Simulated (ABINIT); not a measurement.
Input and output of a self-consistent single point for CaO (I4mm, 2 atoms in the cell) (ABINIT).

Method of the run: PBE, PAW (JTH v2.0 PBE PAW) (plane waves; ABINIT).

The change in words: 1 x 1 x 1 supercell, one Ca atom moved by 0.02 angstrom along z. Reference geometry:
```yaml
crystal:
  lattice:
    - [0.00000, 2.41222, 2.41222]
    - [2.41222, 0.00000, 2.41222]
    - [2.41222, 2.41222, 0.00000]
  atoms:
    - { symbol: Ca, position: [0.00000, 0.00000, 0.00000] }
    - { symbol: O, position: [0.50000, 0.50000, 0.50000] }
```

Reference input (self-consistent single point, DFT, PBE, plane waves, PAW (JTH v2.0 PBE PAW)): pseudos = [Ca.GGA_PBE-JTH.xml, O.GGA_PBE-JTH.xml]; ecut = 24 Ha; pawecutdg = 48 Ha; occopt = 3; tsmear = 0.00073499 Ha; ngkpt = 7 7 7; nshiftk = 1; shiftk = 0 0 0; potentials = JTH v2.0 PBE PAW; nband = 13; kptopt = 1; nstep = 80. This run's input differs from it in these lines:

```diff
@@ -13,3 +13,3 @@
 xcart
-         0.0000000000    0.0000000000    0.0000000000
+         2.4122150000    2.4122150000    0.0200020868
          2.4122150000    2.4122150000    2.4122150000
```

Output (repeated stretches shortened):

```
--- !BeginCycle
solver: {iscf: 17, nstep: 80, nline: 4, wfoptalg: 10, }
tolerances: {tolvrs: 1.00E-11, }
...

     iter   Etot(hartree)      deltaE(h)  residm     nres2
 ETOT  1  -53.357330976945    -5.336E+01 7.824E-02 3.632E+01
 ETOT  2  -53.359971415916    -2.640E-03 4.629E-02 3.685E+01
 ETOT  3  -53.333372674123     2.660E-02 4.480E-03 1.566E+00
 ETOT  4  -53.334268238987    -8.956E-04 2.461E-03 1.834E-01
 ETOT  5  -53.333999238795     2.690E-04 1.628E-03 5.463E-03
   [... 3 lines left out ...]
 ETOT  9  -53.334021423233    -2.254E-09 1.554E-04 6.185E-07
 ETOT 10  -53.334021422850     3.833E-10 1.066E-04 1.237E-08
 ETOT 11  -53.334021422848     1.776E-12 4.471E-05 4.924E-09
 ETOT 12  -53.334021422847     1.258E-12 7.865E-05 2.938E-12
 At SCF step   12       nres2   =  2.94E-12 < tolvrs=  1.00E-11 =>converged.

 Cartesian components of stress tensor (hartree/bohr^3)
  sigma(1 1)= -5.55508880E-06  sigma(3 2)=  0.00000000E+00
  sigma(2 2)= -5.55508880E-06  sigma(3 1)=  0.00000000E+00
  sigma(3 3)= -7.64723684E-06  sigma(2 1)=  0.00000000E+00

 ----iterations are completed or convergence reached----

 reduced coordinates (array xred) for    2 atoms
       0.004146000022      0.004146000022      0.995854004324
       0.500000002173      0.500000002173      0.500000002173
 cartesian forces (eV/Angstrom) at end:
    1      0.00000000000000    -0.00000000000000    -0.05589573931176
    2     -0.00000000000000     0.00000000000000     0.05589573931176
 frms,max,avg= 3.2271420E-02 5.5895739E-02   0.000E+00  0.000E+00  2.114E-04 e/A
   [... lines left out ...]
 Fermi (or HOMO) energy (eV) =   6.26262   Average Vxc (eV)= -10.33615
   [... lines left out ...]
'-kT*entropy'       :  5.01759553343240E-16
total_energy        : -5.33340214873210E+01
total_energy_eV     : -1.45129253148898E+03
...

-Cartesian components of stress tensor (GPa)         [Pressure=  1.8395E-01 GPa]
- sigma(1 1)= -1.63436328E-01  sigma(3 2)=  0.00000000E+00
- sigma(2 2)= -1.63436328E-01  sigma(3 1)=  0.00000000E+00
- sigma(3 3)= -2.24989438E-01  sigma(2 1)=  0.00000000E+00

 Calculation completed.
```

The run converged in 12 iterations. 

The starting cell has typed, rounded lattice constants, without a prior relaxation at this level. Its lattice was rescaled by up to half a per cent. For this run, on top of that: 1 x 1 x 1 supercell, one Ca atom moved by 0.02 angstrom along z.

These are the values that this program gave, and no reference: the one-centre exchange-correlation terms come from a truncated expansion.
